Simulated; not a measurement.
H on the 1x1 (0001) surface of hcp Ru, one in a 2x2 cell, energies for each (25.7 Å²). Energies are against ½ H2(g), without zero-point or thermal terms; each row is named by its start.

Calculation: PBE (plane waves to 420 eV, PAW).

Question: Which site binds most strongly?
A. top Ru
B. hollow Ru-Ru-Ru
C. hollow Ru-Ru-Ru over Ru at depth 2.1 Å

Answer: B, hollow Ru-Ru-Ru. Adsorption energies: hollow Ru-Ru-Ru -0.64 eV; hollow Ru-Ru-Ru over Ru at depth 2.1 Å -0.61 eV; top Ru -0.13 eV.
